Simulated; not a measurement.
Worked example: self-consistent single point of FePt (P4/mmm, 2 atoms in the cell) in the unnamed code.

Method of the run: PBE, PAW files (plane waves; the unnamed code).

The change in words: lattice scaled by 0.98. Reference geometry:
```
FePt
1.0
    2.79374     0.00000     0.00000
    0.00000     2.79374     0.00000
    0.00000     0.00000     3.82743
Fe Pt
1 1
Cartesian
  0.00000   0.00000   0.00000
  1.39687   1.39687   1.91372
```
Moments meant for the start (each program seeds them in its own way; μB, in the order of the atoms Fe Pt): 4.0 1.0.

Reference input (self-consistent single point, DFT, PBE, plane waves, PAW files): basis.ecutwfc = 420 eV; kpoints.mp_grid.grid = 12 12 9; hamiltonian.xc = pbe; hamiltonian.pseudopotentials = {kind: paw} (the program's default PAW files); magnetization.spin_polarized = true; scf.occupations.method = fermi_dirac; scf.occupations.width = 0.136 eV. This run's input differs from it in these lines:

```diff
@@ -2,5 +2,5 @@
   lattice:
-    - [2.793745, 0.000000, 0.000000]
-    - [0.000000, 2.793745, 0.000000]
-    - [0.000000, 0.000000, 3.827430]
+    - [2.737870, 0.000000, 0.000000]
+    - [0.000000, 2.737870, 0.000000]
+    - [0.000000, 0.000000, 3.750881]
   atoms:
```

The program printed (abridged):

```
SCF iter   1: F=—  HF=-17005.671875 eV  |F-HF|=—  |Δ(HF+E_count)|=         —  Δρ=7.20e-2 (↑7.20e-2 ↓4.75e-2)  dr2=2.02e0  dr2_m=5.51e-1  M=3.436 μB ∫|m|=3.492 μB  β_m=0.30  ethr=3.10e-3  ⟨swp⟩=4.5  Hψ=24681  notcnv=0
Mixer restart at iter 1: flushing history
all-band conjugate gradients solve this SCF's bands
preconditioner: auto → none
   [... lines left out ...]
SCF iter  10: F=—  HF=-17005.696657 eV  |F-HF|=—  |Δ(HF+E_count)|=   4.79e-8  Δρ=4.57e-6 (↑1.56e-6 ↓4.57e-6)  dr2=1.06e-8  dr2_m=1.26e-9  M=3.313 μB ∫|m|=3.483 μB  β_m=0.88  ethr=7.56e-10  ⟨swp⟩=2.0  Hψ=9015  notcnv=0  defer=119
SCF iter  11: F=-17005.696657 eV  HF=-17005.696657 eV  |F-HF|=2.09e-9  |Δ(HF+E_count)|=   1.06e-9  Δρ=1.65e-6 (↑1.04e-6 ↓1.65e-6)  dr2=2.41e-9  dr2_m=1.63e-10  M=3.313 μB ∫|m|=3.483 μB  ethr=3.11e-11  ⟨swp⟩=3.9  Hψ=20878  notcnv=0
SCF 1 converged in 11 iterations: F = -17005.696657 eV  dr2 = 2.41e-9
Magnetization: 3.3133 μB (18.6567 up, 15.3433 down)
Absolute magnetization: 3.4838 μB (∫|ρ↑−ρ↓|, with the PAW one-centre terms)
Spin contamination: 0.0914 ħ² per cell (⟨S²⟩ above its minimum at these occupations)
Per-site moments (μB) at R_I (Å): [(2.9896689731042767, 1.1118572424612683), (0.38546905033262735, 1.1118572424612683)]
Free energy (F): -17005.696657 eV
Internal energy: -17005.603605 eV  (E = F + TS)
E sigma→0 (E₀):  -17005.650131 eV
Entropy (-TS):   -0.093052 eV (-46.526 meV/atom)
Fermi energy:    20.059685 eV
--- Forces (eV/Å), atoms counted from 1 ---
  atom   1  Fe    -0.00000000     0.00000000     0.00000000
  atom   2  Pt     0.00000000    -0.00000000     0.00000000
--- Stress (GPa, compression-positive) ---
       -0.298637       0.000000       0.000000
        0.000000      -0.298637       0.000000
        0.000000       0.000000       0.002119
  P = ⅓ Tr σ = -0.1984 GPa (-1.984 kbar)
  The stress holds the Pulay correction. Without it, at fixed plane waves, as pw.x and ABINIT print it: P = -0.3246 GPa
```

The run converged in 11 iterations. Against the reference run the free energy goes down by 31.2 meV/atom, the pressure goes from -10.53 to -0.20 GPa and the size of the net moment goes from 1.71 to 1.66 μB/atom.

The starting cell comes from a database of computed structures (which also holds hypothetical and non-ambient phases and stackings), without a prior relaxation at this level. Its lattice was rescaled by a random factor within 2.5 % of one. For this run, on top of that: lattice scaled by 0.98. The magnetic order is the one reached from the typed start; others were not searched systematically. The unnamed code's pressure includes its estimate of the finite-basis (Pulay) stress.

Keys are those of the unnamed code.
